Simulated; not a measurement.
**YN: Zr on a Y site, symmetric start**

Base system: a 16-atom supercell of YN in the rock salt structure (space group Fm-3m, No. 225; a = 4.896 Å) at its relaxed geometry.

It is then changed as follows: one Y atom is replaced by Zr, atoms relaxed at fixed cell.

Level of theory: r2SCAN, PAW, cutoff 500 eV, no SOC. Γ-centred 4×4×4 mesh, Fermi–Dirac width 0.01 eV.

The pressure goes from zero to -5.2 GPa and the largest displacement of a host atom from its site in the perfect cell amounts to 0.08 Å. The mean distance from the defect site to its nearest host atoms drops by 0.08 Å, from 2.45 Å to 2.37 Å.

Final structure:

```xyz
16
Lattice="0.0000 4.8957 4.8957 4.8957 0.0000 4.8957 4.8957 4.8957 0.0000" Properties=species:S:1:pos:R:3 pbc="T T T"
N      0.0000     0.0000     0.0000
N      2.4478     2.4478     0.0820
N      2.4478     0.0820     2.4478
N      4.8137     2.4478     2.4478
N      0.0820     2.4478     2.4478
N      2.4478     4.8137     2.4478
N      2.4478     2.4478     4.8137
N      4.8957     4.8957     4.8957
Zr     2.4478     2.4478     2.4478
Y      4.8957     4.8957     2.4478
Y      4.8957     2.4478     4.8957
Y      7.3435     4.8957     4.8957
Y      2.4478     4.8957     4.8957
Y      4.8957     7.3435     4.8957
Y      4.8957     4.8957     7.3435
Y      7.3435     7.3435     7.3435
```

Other magnetic orders, which the real material may have, were not ruled out. The cell is small, so the values are those of an ordered compound at a high defect concentration; dilute-limit values will differ. The mesh was chosen for an insulator and is coarse for the gapless case. The defect started on the symmetric site and kept its symmetry, so it may sit on a saddle. Starting moments died away, wholly or in part, for Zr on a Y site; another magnetic solution may exist. The defect cell is spin-polarised and ends with 0.0 μB.
